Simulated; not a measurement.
Step 1 of the relaxation of Si vacancy + C vacancy + Ta interstitial in 4H silicon carbide, charge 0: positions (Å) and forces (eV/Å). All values below come from PBE, PAW (plane waves to 420 eV). 2×2×2 Γ-centred k-points, spin-polarised from a moment of 1 μB. The relaxation began from host sites, with small random moves. Other starts of this defect can end lower.

```
71
Lattice="9.2823 0.0000 0.0000 -4.6411 8.0387 0.0000 0.0000 0.0000 10.1293" Properties=species:S:1:pos:R:3:forces:R:3 pbc="T T T"
Si    -0.0024    -0.0058     5.0695   -0.0078   -0.0139    0.1018
Si    -0.0029     0.0014    10.1192    0.1613   -0.1672    0.0323
Si    -0.0055     1.7795     2.5333   -0.0197   -0.0549   -0.1043
Si     1.5507     0.8998     7.6008   -0.3721   -0.0246   -0.3269
C     -0.0072     0.0015     1.9026    0.0418   -0.1029   -0.3067
C     -0.0073     0.0038     6.9656   -0.1181    0.3202   -0.1803
C     -0.0031     1.7804     4.4303    0.4383   -0.2277   -0.0194
C      1.5483     0.8957     9.4923   -0.0847   -0.0890    0.3181
Si    -1.5227     2.6249     5.0668   -1.0722    1.3593    0.8112
Si    -1.6040     2.6671    10.1134    1.7858   -0.2199    1.6332
Si    -1.5502     4.4715     2.5248   -0.2760   -0.4559    0.1609
Si    -0.0539     3.5672     7.6216    0.8091   -0.0076   -1.2128
C     -1.5723     2.6252     1.8936    0.2583    1.1822   -0.2854
C     -1.5229     2.6494     7.0079   -0.7007    0.0038    0.0670
C     -1.5532     4.4596     4.4379    0.4615   -0.3823   -0.4095
C     -0.0344     3.5532     9.4558    0.5593    0.9354    1.7616
Si    -3.0932     5.3489     5.0039    0.0729   -0.4189    1.9367
Si    -3.0368     5.3580    10.1098   -1.0554    1.5155    1.2490
Si    -3.0939     7.1367     2.5293   -0.1560    0.5321    0.1398
Si    -1.4945     6.2808     7.5911   -1.9997   -0.3571    0.4190
C     -3.1507     5.3729     1.9115    1.3783   -0.4015   -0.6705
C     -3.0552     5.3225     6.9894   -0.6256    0.8587    0.8430
C     -3.0939     7.1501     4.4440    0.0150   -0.0808   -0.2868
C     -1.5081     6.2827     9.5350    0.3810   -0.1468   -0.4933
Si     3.0987     0.0004     5.0553   -0.0633    0.2716    0.2402
Si     3.0971     0.0069    10.1227   -0.7262   -0.0152    0.6920
Si     3.0914     1.7938     2.5269   -0.2854   -0.3481    0.6623
Si     4.6134     0.8485     7.6247    0.5874    1.3650   -1.3937
C      3.0920     0.0077     1.9014   -0.0596   -0.1481   -0.2084
C      3.0903     0.0058     6.9678   -0.0279   -0.1234   -0.2625
C      3.1004     1.7911     4.4406    0.1187    0.0069   -0.0382
C      4.5819     0.9020     9.4976    1.4983   -0.4203    0.2031
Si     1.5506     2.6776     5.0550    0.1063    0.0225    0.2993
Si     1.5522     2.6777    10.1348   -0.5443   -0.3426   -0.2079
Si     1.5514     4.4733     2.5285   -0.1745   -0.2186    0.4157
Si     3.0355     3.5596     7.5959    1.3559    0.5945   -1.2293
C      1.5423     2.6778     1.9048   -0.1135    0.2244   -0.2877
C      1.5518     2.6872     6.9618   -1.0652    0.0175   -0.1314
C      1.5387     4.4638     4.4336    0.1425    0.1359    0.0707
C      3.1061     3.5384     9.4532   -1.4642    1.2465    0.9176
Si    -0.0046     5.3610     5.0705   -0.2033   -0.0546   -0.0331
Si     0.0355     5.3826    10.1700   -0.5722   -0.5491   -1.1325
Si    -0.0024     7.1489     2.5232   -0.1441    0.0858    0.3376
Si     1.5539     6.2578     7.5936   -0.1969   -0.4325   -0.2604
C      0.0050     5.3646     1.8922   -0.1088   -0.1888    0.4195
C     -0.0565     5.3766     6.9719    1.9056   -0.5604   -0.2619
C      0.0011     7.1543     4.4375    0.0067   -0.2848   -0.1942
C      1.5516     6.2577     9.5065    0.0227    0.3958    0.0739
Si     6.1881    -0.0084     5.0664   -0.0559    0.2271   -0.5779
Si     6.1973     0.0499    10.1597   -0.2775   -0.7846   -0.8785
Si     6.1811     1.7808     2.5307   -0.4349   -0.1051    0.3669
Si     7.6767     0.8914     7.5826    1.4424    0.1179   -0.4264
C      6.1815    -0.0059     1.8961    0.0501    0.2167    0.1335
C      6.2188    -0.0295     6.9196   -1.3160    0.3205    1.0473
C      6.1858     1.7883     4.4278    0.3661   -0.4093    0.2019
C      7.7418     0.9205     9.4479   -0.7378   -0.9763    0.9807
Si     4.6850     2.6896     5.1027   -0.4203    0.0721   -0.6507
Si     4.6039     2.6943    10.0830   -0.3979   -1.0819    2.5463
Si     4.6498     4.4637     2.5302   -0.7806   -0.3080    0.4077
C      4.6080     2.6662     1.9455    0.7671    0.4811   -1.4866
C      4.6050     2.7058     6.9219   -0.0193   -0.8502    2.9841
C      4.6432     4.4575     4.4387   -0.1002    0.2362   -0.3337
Si     3.1022     5.3605     5.0668   -0.1537   -0.1498   -0.3751
Si     3.0524     5.3336    10.1625    0.8910    0.4075   -1.0396
Si     3.0851     7.1449     2.5314    0.1770    0.0450    0.0868
Si     4.5935     6.2780     7.5699    1.7406   -0.5421   -0.0186
C      3.0852     5.3605     1.8970    0.1213   -0.1921    0.2112
C      3.1122     5.4043     6.9269   -1.1718   -1.1299    0.6305
C      3.0869     7.1421     4.4321    0.1490    0.0151   -0.1709
C      4.6004     6.2485     9.4570    0.0715   -0.1197    0.9298
Ta     6.1629     3.5727     8.4123    0.2204    0.2738   -8.4373
```

The cell's energy here lies 2.96 eV above the relaxed end, reached after 10 steps.
